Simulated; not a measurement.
Consider ZnF₂ in the rutile structure (space group P4_2/mnm, No. 136; a = 4.717 Å, c = 3.129 Å). Axes: x, y, z lie along a, b, c of the conventional cell.

Calculations: PBEsol (PAW, no spin-orbit coupling).

For the base:

| Property | Result |
|---|---|
| Band gap | 3.45 eV |
| Electron mass | 0.40 mₑ along c, 0.44 mₑ across (at Γ) |

Modification: tensor shear ε_xz = +2.00 % (engineering shear γ = 0.0400); the atoms relax in the strained cell.

Question: How does this affect the band gap?

Answer: The band gap shrinks by 0.01 eV (3.45 eV → 3.44 eV).

Question: How does this affect the stress?

Answer: The stress (xx, yy, zz, yz, xz, xy; compression positive) amounts to (0.09, 0.07, 0.02, 0.00, -1.38, 0.00) GPa.

Question: Predict the new electron mass.

Answer: The electron mass becomes 0.40 mₑ along z, 0.44 mₑ across (at Γ) (base: 0.40 mₑ along c, 0.44 mₑ across (at Γ)).

Masses are band curvatures over ±0.01 Å⁻¹ around the edge. Whether these cells are dynamically stable was not tested.
